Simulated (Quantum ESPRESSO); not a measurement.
Input and output of a self-consistent single point for the (001) slab of PbSe (cut from a parent of space group no. 225; 4 atoms in the cell) (Quantum ESPRESSO)

Method of the run: PBE, GBRV 1.5 ultrasoft (PBE) pseudopotentials (plane waves; Quantum ESPRESSO 7.5).

The input file:

```fortran
&control
    calculation = 'scf',
    prefix = 'PbSe',
    outdir = './tmp/',
    pseudo_dir = './',
    tprnfor = .true.,
    tstress = .true.,
/
&system
    ibrav = 0,
    celldm(1) = 8.26015730,
    nat = 4,
    ntyp = 2,
    ecutwfc = 40,
    ecutrho = 200,
    occupations = 'smearing',
    smearing = 'fermi-dirac',
    degauss = 0.0073499,
/
&electrons
    conv_thr = 1.0d-9,
    mixing_beta = 0.3,
    mixing_mode = 'local-TF',
/
ATOMIC_SPECIES
Pb   207.2000  pb_pbe_v1.uspp.F.UPF
Se    78.9710  se_pbe_v1.uspp.F.UPF
ATOMIC_POSITIONS crystal
Pb    0.00163000   -0.00725200    0.59247300
Pb    0.00929500    0.50709400    0.40623500
Se    0.00468100    0.50551800    0.59305100
Se   -0.01560600   -0.00536100    0.40824100
K_POINTS automatic
6 4 1  0 0 0
CELL_PARAMETERS alat
   1.00000000     0.00000000     0.00000000
  -1.00000000     1.00000000     0.00000000
   0.00000000     0.00000000     3.90996564
```

Log, with long lists cut:

```
     G-vector sticks info
     --------------------
     sticks:   dense  smooth     PW     G-vecs:    dense   smooth      PW
     Sum        1085     869    253               105325    75391   11979

     bravais-lattice index     =            0
     lattice parameter (alat)  =       8.2602  a.u.
     unit-cell volume          =    2203.6260 (a.u.)^3
     number of atoms/cell      =            4
     number of atomic types    =            2
     number of electrons       =        40.00
     number of Kohn-Sham states=           24
     kinetic-energy cutoff     =      40.0000  Ry
     charge density cutoff     =     200.0000  Ry
     scf convergence threshold =      1.0E-09
     mixing beta               =       0.3000
     number of iterations used =            8  local-TF  mixing
     Exchange-correlation= SLA  PW   PBE  PBE
                           (   1   4   3   4   0   0   0)

     crystal axes: (cart. coord. in units of alat)
               a(1) = (   1.000000   0.000000   0.000000 )
               a(2) = (  -1.000000   1.000000   0.000000 )
               a(3) = (   0.000000   0.000000   3.909966 )

     reciprocal axes: (cart. coord. in units 2 pi/alat)
               b(1) = (  1.000000  1.000000 -0.000000 )
               b(2) = (  0.000000  1.000000  0.000000 )
               b(3) = (  0.000000 -0.000000  0.255757 )

     ./pb_pbe_v1.uspp.F.UPF
     Pseudo is Ultrasoft + core correction, Zval = 14.0
     Using radial grid of  899 points,  6 beta functions with:
     Q(r) pseudized with  6 coefficients,  rinner =    1.000   1.000   1.000
                                                       1.000   1.000

     ./se_pbe_v1.uspp.F.UPF
     Pseudo is Ultrasoft + core correction, Zval =  6.0
     Using radial grid of  877 points,  6 beta functions with:
     Q(r) pseudized with  8 coefficients,  rinner =    1.300   1.300   1.300
                                                       1.300   1.300

     atomic species   valence    mass     pseudopotential
     Pb               14.00   207.20000     Pb( 1.00)
     Se                6.00    78.97100     Se( 1.00)

     No symmetry found

   Cartesian axes

     site n.     atom                  positions (alat units)
         1        Pb     tau(   1) = (   0.0088820  -0.0072520   2.3165491  )
         2        Pb     tau(   2) = (  -0.4977990   0.5070940   1.5883649  )
         3        Se     tau(   3) = (  -0.5008370   0.5055180   2.3188090  )
         4        Se     tau(   4) = (  -0.0102450  -0.0053610   1.5962083  )

     number of k points=    32  Fermi-Dirac smearing, width (Ry)=  0.0073
                       cart. coord. in units 2pi/alat
        k(    1) = (   0.0000000   0.0000000   0.0000000), wk =   0.0833333
        k(    2) = (   0.0000000   0.2500000   0.0000000), wk =   0.0833333
        k(    3) = (   0.0000000  -0.5000000   0.0000000), wk =   0.0833333
   [... 29 lines left out ...]

     Dense  grid:   105325 G-vectors     FFT dimensions: (  40,  54, 150)

     Smooth grid:    75391 G-vectors     FFT dimensions: (  36,  48, 135)

     Initial potential from superposition of free atoms

     starting charge      39.9952, renormalised to      40.0000

     negative rho (up, down):  3.406E-02 0.000E+00

     Self-consistent Calculation

     iteration #  1     ecut=    40.00 Ry     beta= 0.30
     Davidson diagonalization with overlap
     ethr =  1.00E-02,  avg # of iterations =  2.0

     Threshold (ethr) on eigenvalues was too large:
     Diagonalizing with lowered threshold

     Davidson diagonalization with overlap
     ethr =  6.88E-04,  avg # of iterations =  1.1

     negative rho (up, down):  3.154E-02 0.000E+00

     total energy              =    -415.67789562 Ry
     estimated scf accuracy    <       0.27082800 Ry

     iteration #  2     ecut=    40.00 Ry     beta= 0.30
     Davidson diagonalization with overlap
     ethr =  6.77E-04,  avg # of iterations =  1.0

     negative rho (up, down):  2.761E-02 0.000E+00

     total energy              =    -415.61457104 Ry
     estimated scf accuracy    <       0.15842311 Ry

     iteration #  3     ecut=    40.00 Ry     beta= 0.30
     Davidson diagonalization with overlap
     ethr =  3.96E-04,  avg # of iterations =  2.1

     negative rho (up, down):  2.933E-02 0.000E+00

     total energy              =    -415.64025152 Ry
     estimated scf accuracy    <       0.01160521 Ry

   [... 16 blocks of this kind left out ...]

     iteration # 20     ecut=    40.00 Ry     beta= 0.30
     Davidson diagonalization with overlap
     ethr =  2.30E-11,  avg # of iterations =  6.2

     negative rho (up, down):  3.362E-02 0.000E+00

     total energy              =    -415.63963700 Ry
     estimated scf accuracy    <       0.00000001 Ry

     iteration # 21     ecut=    40.00 Ry     beta= 0.30
     Davidson diagonalization with overlap
     ethr =  2.30E-11,  avg # of iterations =  2.0

     negative rho (up, down):  3.361E-02 0.000E+00

     End of self-consistent calculation

          k = 0.0000 0.0000 0.0000 (  9485 PWs)   bands (ev):

   -16.8268 -16.7654 -16.7637 -16.7515 -16.7328 -16.7091 -16.6970 -16.6956
   -16.6661 -16.6420 -12.5471 -11.9240  -7.0458  -6.5518  -3.0448  -2.2856
    -2.2825  -1.6786  -1.6758  -0.7814   1.5497   3.4014   3.9566   4.5454

          k = 0.0000 0.2500 0.0000 (  9407 PWs)   bands (ev):

   -16.8124 -16.7692 -16.7638 -16.7421 -16.7217 -16.7198 -16.7011 -16.6950
   -16.6546 -16.6516 -12.2920 -11.7912  -7.7100  -7.2999  -2.6716  -1.8173
    -1.6023  -1.2737  -0.9016  -0.7931   1.3677   2.5990   3.3157   3.3798

   [... 30 blocks of this kind left out ...]

     the Fermi energy is     0.5434 ev

!    total energy              =    -415.63963700 Ry
     estimated scf accuracy    <          6.0E-10 Ry
     smearing contrib. (-TS)   =      -0.00007676 Ry
     internal energy E=F+TS    =    -415.63956025 Ry

     The total energy is F=E-TS. E is the sum of the following terms:
     one-electron contribution =    -783.91752021 Ry
     hartree contribution      =     406.05393278 Ry
     xc contribution           =    -185.99448268 Ry
     ewald contribution        =     148.21850986 Ry

     convergence has been achieved in  21 iterations

     negative rho (up, down):  3.361E-02 0.000E+00

     Forces acting on atoms (cartesian axes, Ry/au):

     atom    1 type  1   force =     0.00017857   -0.00023346   -0.02690446
     atom    2 type  1   force =     0.00091621    0.00022542    0.02999388
     atom    3 type  2   force =    -0.00165869   -0.00058883   -0.02259155
     atom    4 type  2   force =     0.00056392    0.00059686    0.01950214

     Total force =     0.050189     Total SCF correction =     0.000037

     negative rho (up, down):  3.361E-02 0.000E+00
          total   stress  (Ry/bohr**3)                   (kbar)     P=       -8.22
  -0.00001617   0.00000036  -0.00000403           -2.38        0.05       -0.59
   0.00000036  -0.00001601  -0.00000222            0.05       -2.35       -0.33
  -0.00000403  -0.00000222  -0.00013546           -0.59       -0.33      -19.93

   JOB DONE.
```

The run converged in 21 iterations.

The starting cell comes from a database of computed structures (which also holds hypothetical and non-ambient phases and stackings), without a prior relaxation at this level. The slab is cut from that crystal, and its faces are unrelaxed. Its atoms were displaced at random. Spin polarisation is off, though cut faces can carry moments; a gap of a slab can lie between surface states.

Cost on one core of a shared machine: roughly 10 min.
